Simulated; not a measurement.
**Defect calculation: Mn on the B site in zinc-blende BAs**

Computed with PBE, PAW (plane waves to 420 eV). The supercell holds 64 host sites (2×2×2 repeats of a cell of 8 atoms), with a 2×2×2 shifted k-point sampling for the final energies. Site at the start: the B site. Charged cells carry a point-charge image correction with potential alignment at far atoms. Dielectric constants: PBE linear response of the host. Host gap at this level: 1.20 eV. A cell of this size leaves errors of a few tenths of an eV. PBE underestimates the host's gap, which shifts levels and can delocalise carriers. Spin–orbit coupling is left out, and no Hubbard U is applied to the open shells. Each state is the lowest found from its start. Charges 0 and −2 were started only at 0 and 4 μB, so a state with 2 μB wasn't tried and could lie lower.

Charges with a result: +1, 0, −1, −2. Others weren't obtained, and one of them could lie lower, also by skipping a charge.

| charge | moment (μB) | largest move off a lattice site (Å) | image correction with alignment (eV) | above the lowest state found at this charge (eV) |
|---|---|---|---|---|
| +1† | 3.0 | 0.22 | 0.32 | 0.00 |
| +1† | 3.0 | 0.18 | 0.32 | 0.07 |
| 0 | not spin-polarised | 0.14 | 0.00 | 0.00 |
| 0 | 4.0 | 0.25 | 0.00 | 0.19 |
| −1† | 1.0 | 0.14 | 0.03 | 0.00 |
| −1† | 1.0 | 0.14 | 0.03 | 0.00 |
| −2† | 4.0 | 0.19 | 0.37 | 0.00 |
| −2* | not spin-polarised | 0.12 | – | 0.29 |

* At this level the carrier isn't localised at the defect. Such a state is shallow or no state of the defect, and this cell gives it no level.

† Not settled in this cell, so no level is given: charge +1: a level filled in part, level within 0.1 eV of a band edge or past it; charge −1: a level filled in part; charge −2: level within 0.1 eV of a band edge or past it.

Starting moments that weren't kept: charge +1 began with 1 μB and ended with 3.0; charge −1 began with 5 μB and ended with 1.0.

Flagged in the runs: a doubtful potential alignment.
